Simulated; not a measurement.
**H on the 1x1 (101) (indexed on the two-atom tetragonal cell) surface of TiAl (cut with top plane Al + Ti), one in a 2x1 cell, started at the site 'hollow Al-Ti-Ti over Al at depth 2.4 Å'**

These are PBE (plane waves to 420 eV, PAW) values and carry that method's errors.

Set-up: 17 atoms, 7.1 Å thick at the start under the adsorbate (thin: gaps and levels are the slab's own); mesh 5x6x1; 0.1 eV smearing; dipole correction on; 8 atoms held, the rest relaxed; held to the start's symmetry, so lower structures may exist; no spin, no spin-orbit, no U, no dispersion correction. At the end it is bonded to Al + 2 Ti. In PBE this state lies 0.09 eV over the lowest of the starts that converged ('hollow Al-Ti-Ti over Al at depth 4.7 Å').

```json
{
  "adsorption energy against ½ H2(g)": "-0.82 eV",
  "work_function_of_the_top_face": "4.26 eV",
  "change_of_the_work_function": "-0.035 eV",
  "change_of_the_step_from_the_bottom_to_the_top_vacuum_level_against_the_clean_slab": "-0.035 eV",
  "energy_released_by_relaxation": "0.030 eV",
  "height of the binding atom over the mean of the host atoms within 0.3 Å of the top one": "0.968 Å",
  "nearest_host_atoms_of_the_binding_atom": "Ti at 1.92 Å, Ti at 1.92 Å, Al at 1.92 Å",
  "largest_move_of_a_host_atom": "0.09 Å",
  "cost": "very roughly 2.7 core-minutes"
}
```

A negative adsorption energy means that the adsorbate is more stable on the surface than in its reference.
